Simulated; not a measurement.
**Cu on the (0001) surface of alpha quartz (every outer O closed by H; a constructed slab, bottom: O), one in a cell of 22 Å², started at the site 'top H #2'**

Host crystal: alpha quartz, with a band gap (PBE, scalar-relativistic without spin-orbit coupling).

These are PBE (plane waves to 420 eV, PAW) values and carry that method's errors.

Slab: 22 atoms, 9.4 Å thick at the start with caps and adatoms under the adsorbate (thin: gaps and levels are the slab's own); k 5x5x1, smearing 0.01 eV, dipole-corrected; 10 atoms held, the rest relaxed; no symmetry held; spin-polarised, ending with about 0.5 μB a cell, a value that depends on the mesh; orders that need a larger cell were not tried, no spin-orbit, no U, no dispersion correction. The slab shows no gap over 0.04 eV on its mesh. At the end it is bonded to O. In PBE it is, or lies within 0.03 eV of, the lowest of the starts that converged.

| Quantity | Result |
|---|---|
| adsorption energy against an atom of fcc Cu | 306 kJ/mol |
| work function of the top face | 4.47 eV |
| change of the step from the bottom to the top vacuum level, against the clean slab | 0.63 eV |
| energy released by relaxation | 0.93 eV |
| height of the binding atom over the mean of the host atoms within 0.3 Å of the top one | 1.160 Å |
| nearest host atoms of the binding atom | O at 2.06 Å, H at 2.11 Å, H at 2.58 Å |
| largest move of a host atom | 0.72 Å |
| caution | the clean host was not checked against rearrangement in a larger or rattled cell |
| note | in the relaxation the adsorbate left its starting site by 1.7 Å |
| cost | roughly 50 core-minutes |

A negative adsorption energy means that the adsorbate is more stable on the surface than in its reference.
